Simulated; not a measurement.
Consider an ordered model of ZnInGaO$_{4}$ (space group R3m, No. 160), with Ga and Zn in separate layers; in the real crystal they share their sites at random.

```xyz
7
Lattice="1.6555 0.9558 8.5874 -1.6555 0.9558 8.5874 0.0000 -1.9116 8.5874" Properties=species:S:1:pos:R:3 pbc="T T T"
In     0.0000     0.0000    25.6832
Ga     0.0000     0.0000     5.4847
Zn     0.0000     0.0000    20.1271
O      0.0000     0.0000     3.5170
O      0.0000     0.0000    22.6441
O      0.0000     0.0000     7.4355
O      0.0000     0.0000    18.1573
```

Cartesian axes are those of the cell as printed.

Computed with r2SCAN (PAW, scalar-relativistic without spin-orbit coupling), earlier PAW set.

Base values:

The valence-band top at Γ is 0.00, 0.00, -0.60 eV and the shortest interatomic distance is 1.912 Å.

It is then changed as follows: compressive biaxial strain of 0.54 % in the plane normal to [001], as in epitaxy on a mismatched substrate; the out-of-plane cell vector and the atoms relax.

Task: How does this affect the valence-band top at Γ, shortest interatomic distance, in-plane stress and out-of-plane strain?

Result: The valence-band top at Γ (three highest levels, from the VBM) goes from 0.00, 0.00, -0.60 eV to 0.00, 0.00, -0.61 eV; the shortest interatomic distance drops by 0.0103 Å to 1.901 Å; the mean in-plane stress (compression positive) amounts to +1.6 GPa; the out-of-plane strain comes out as +0.52 %.

The levels and masses belong to the bands next to the band gap. Whether these cells are dynamically stable was not tested.
